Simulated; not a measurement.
Start from W in the bcc (W type) structure (space group Im-3m, No. 229; relaxed with 0.1 eV smearing).

```xyz
1
Lattice="-1.5919 1.5919 1.5919 1.5919 -1.5919 1.5919 1.5919 1.5919 -1.5919" Properties=species:S:1:pos:R:3 pbc="T T T"
W      0.0000     0.0000     0.0000
```

Cartesian axes are those of the cell as printed.

Method: Kohn–Sham DFT with the PBE functional, run with PAW and 420 eV plane waves, no spin-orbit coupling.

Before the change:

| Property | Result |
|---|---|
| Pressure | 0.0 GPa |
| Shortest interatomic distance | 2.757 Å |

The change: uniaxial strain ε_zz = +5.02 %, all other strain components held at zero; the atoms relax in the strained cell.

What happens to the energy relative to the base?

The energy increases by 58 meV/atom.

What happens to the pressure?

The pressure (mean of the normal stresses, compression positive) goes from zero to -13.1 GPa.

How does this affect the shortest interatomic distance?

The shortest interatomic distance goes up by 0.047 Å, from 2.757 Å to 2.804 Å.

Stability against distortions was not tested. The final runs are not spin-polarised.
